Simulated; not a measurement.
rock salt PbSe, (001) cell, strained to PbTe -2.0% (held in plane at the lattice of PbTe strained by -2 %): strain +3.55 and +3.55 % in plane, -0.85 % along the normal after relaxing.

```
CELL_PARAMETERS angstrom
      4.55238     0.00000     0.00000
      0.00000     4.55238     0.00000
      0.00000     0.00000     6.16453
ATOMIC_POSITIONS crystal
  Pb 0.00000 0.00000 0.00000
  Se 0.50000 0.50000 0.00000
  Pb 0.50000 0.50000 0.50000
  Se 0.00000 0.00000 0.50000
```

Values marked by level come from PBE (plane waves to 420 eV, PAW); r2SCAN (plane waves to 500 eV, PAW); PBE with spin-orbit coupling (plane waves to 420 eV, PAW); HSE06 (plane waves to 420 eV, PAW); HSE06 with spin-orbit coupling (plane waves to 420 eV, PAW). Geometries and values that name no level are of the first. Values not marked SOC have no spin–orbit coupling. Its k-point mesh 7×7×5, Fermi–Dirac width 0.01 eV. HSE06 ran on meshes of its own (5×5×3, 4×4×3); its edges and gaps are taken over the mesh and over extra points off it, mostly where PBE has its edges.

All levels ran on one geometry.

```csv
level,mesh,gap (eV),valence edge over the mean potential (eV),conduction edge (eV)
PBE,7×7×5,0.55,2.19,2.73
r2SCAN,7×7×5,0.84,2.01,2.85
HSE06,5×5×3,___,___,___
PBE+SOC,7×7×5,0.06,–,–
HSE06+SOC,4×4×3,___,___,___
```

Question: What belongs in the gaps?

Answer: 
- HSE06, gap (eV): 0.99
- HSE06, valence edge over the mean potential (eV): 1.88
- HSE06, conduction edge (eV): 2.87
- HSE06+SOC, gap (eV): 0.43
- HSE06+SOC, valence edge over the mean potential (eV): 1.89
- HSE06+SOC, conduction edge (eV): 2.32
